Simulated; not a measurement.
Given:

```
BeSe
1.0
   -0.02511     2.54496     2.54496
    2.54496    -0.02511     2.54496
    2.54496     2.54496    -0.02511
Be Se
1 1
Direct
  0.99938   0.99938   0.99938
  0.25062   0.25062   0.25062
```

The numbers are results of PBEsol with spin-orbit coupling, rigid bands (plane waves, PAW), not measurements. Condition of this run: uniaxial stress along [111] of 2 GPa (compression positive) (the target of the relaxation). How the cell was made: cell and atoms relaxed with PBEsol, then loaded as said.

Predict the hole conductivity mass (n e² τ/σ) at 300 K, with σ the diagonal component along a cubic axis. Is it lighter or heavier along [111]?

0.49 mₑ from the diagonal component. The stress makes the holes strongly anisotropic: they are much lighter along [111] than across it.

Predict the electron conductivity mass at 300 K, taken the same way.

0.35 mₑ from the diagonal component, and only slightly heavier along [111] than across it.

And the band gap?

2.25 eV at this level; semilocal functionals usually fall short of the measured gap.

Rigid bands, one relaxation time for all states, no polarons.
